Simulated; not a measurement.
CdSe (P6_3mc), PBE with spin-orbit coupling, rigid bands. Band gap 0.55 eV, N_c = 4.56e17 cm⁻³ and N_v = 2.15e19 cm⁻³ at 300 K, conductivity masses along z (a = (4.30, 0.00, 0.00) Å; b = (-2.15, 3.73, 0.00) Å; c = (0.00, 0.00, 7.02) Å) of 0.0723 mₑ (electrons) and 1.15 mₑ (holes). Take k_BT = 0.02585 eV.

Question: What thermal injection velocity √(2k_BT/πm) limits a ballistic channel along the direction named?

Answer: 2.00e7 cm/s for electrons and 5.02e6 cm/s for holes, a ratio of √(m_h/m_e) = 3.99, for dilute carriers.

Question: Find the intrinsic carrier density and the intrinsic Fermi level.

Answer: n_i = √(N_c N_v) exp(−E_g/2k_BT) = 3.13e18 × exp(−10.64) = 7.5e13 cm⁻³. The level lies (k_BT/2) ln(N_v/N_c) = 50 meV from mid-gap (positive towards the conduction band). Each 0.1 eV added to the gap lowers n_i by a factor of 6.9.

Rigid bands with the computed gap; masses take one relaxation time for all states. Geometry: cell and atoms relaxed with PBEsol.
